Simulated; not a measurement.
Start from CdSe in the wurtzite structure (space group P6_3mc, No. 186; a = 4.3019 Å, c = 7.0210 Å). Axes: x lies along a and z along c of the hexagonal cell.

The values are results of an electronic-structure code, PBEsol, PAW, cutoff 420 eV, no spin-orbit coupling, not measurements.

It is then changed as follows: a pure shear with ε_xz = ε_zx = 0.0200, atoms relaxed at fixed cell.

### Question
Predict the stress tensor and what it implies for the stiffness.

### Answer
Stress of the strained cell less that of the base (GPa, compression positive):
```
  -0.03    0.00   -0.52
   0.00    0.00    0.00
  -0.52    0.00   -0.01
```

Then −Δσ/γ with γ = 2ε = 0.0400 gives secant stiffness values (nonlinear terms included at this strain): C55 ≈ 13 GPa.

No phonon test of stability was made.
